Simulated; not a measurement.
ZnSiP2, pressure series

Base system: ZnSiP2 in the chalcopyrite structure (space group I-42d, No. 122).

```
ZnSiP2
1.0
   -2.70935     2.70935     5.26972
    2.70935    -2.70935     5.26972
    2.70935     2.70935    -5.26972
Zn Si P
2 2 4
Direct
  0.75000   0.25000   0.50000
  0.00000   0.00000   0.00000
  0.25000   0.75000   0.50000
  0.50000   0.50000   0.00000
  0.14230   0.12500   0.51730
  0.60770   0.62500   0.48270
  0.37500   0.85770   0.98270
  0.87500   0.39230   0.01730
```

Cell and atoms are relaxed at each pressure.

Level of theory: PBE, spin-orbit coupling left out.

Notes on the quantities. enthalpy: H = E + PV relative to the base's energy.

```tsv
case	width of the top valence band	enthalpy	band gap
base	1.19 eV	–	1.36 eV
pressure −2 GPa	1.15 eV	-0.24 eV/atom	1.41 eV
pressure −1 GPa	1.16 eV	-0.12 eV/atom	1.38 eV
pressure 1.8 GPa	1.23 eV	+0.22 eV/atom	1.31 eV
pressure 4.2 GPa	1.28 eV	+0.50 eV/atom	1.25 eV
pressure 9 GPa	1.38 eV	+1.04 eV/atom	1.14 eV
pressure 18 GPa	1.53 eV	+2.00 eV/atom	0.97 eV
pressure 30 GPa	1.70 eV	+3.20 eV/atom	0.76 eV
pressure 45 GPa	1.86 eV	+4.61 eV/atom	0.52 eV
pressure 60 GPa	2.02 eV	+5.93 eV/atom	0.28 eV
```

Load acts through the strain it causes; cell and atoms are relaxed under it. Whether these cells are dynamically stable was not tested. No other phases were tried under pressure. A zero or small gap of ZnSiP2 under pressure 60 GPa can be the functional's error rather than a property of the material.
